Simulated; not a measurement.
Pressure series in BP

The reference is BP in the wurtzite structure (space group P6_3mc, No. 186; a cell from a computed database, its experimental status unchecked).

```yaml
crystal:
  lattice:
    - [3.19072, 0.00000, 0.00000]
    - [-1.59536, 2.76325, 0.00000]
    - [0.00000, 0.00000, 5.29553]
  atoms:
    - { symbol: B, position: [0.66667, 0.33333, 0.50043] }
    - { symbol: B, position: [0.33333, 0.66667, 0.00043] }
    - { symbol: P, position: [0.66667, 0.33333, 0.87457] }
    - { symbol: P, position: [0.33333, 0.66667, 0.37457] }
```

Cell and atoms are relaxed at each pressure.

Method: r2SCAN, no spin-orbit coupling, earlier PAW set.

Computed cases, in order: pressure −2 GPa; pressure −1 GPa; 0 GPa (base); pressure 1.8 GPa; pressure 4.2 GPa; pressure 9 GPa; pressure 18 GPa; pressure 30 GPa; pressure 45 GPa; pressure 60 GPa.

Q: Between which two neighbouring cases does the band gap open or close?

A: Between pressure 45 GPa (0.25 eV) and pressure 60 GPa (zero). The whole series: pressure −2 GPa: 1.25 eV; pressure −1 GPa: 1.22 eV; 0 GPa (base): 1.19 eV; pressure 1.8 GPa: 1.14 eV; pressure 4.2 GPa: 1.08 eV; pressure 9 GPa: 0.96 eV; pressure 18 GPa: 0.75 eV; pressure 30 GPa: 0.51 eV; pressure 45 GPa: 0.25 eV; pressure 60 GPa: zero.

Load acts through the strain it causes; cell and atoms are relaxed under it. Whether these cells are dynamically stable was not tested. Competing high-pressure phases were not computed. All final runs are without spin polarisation. This is not the structure that BP has at room temperature and ambient pressure. The zero or small gap of BP under pressure 45 GPa and BP under pressure 60 GPa can change with the level of theory.
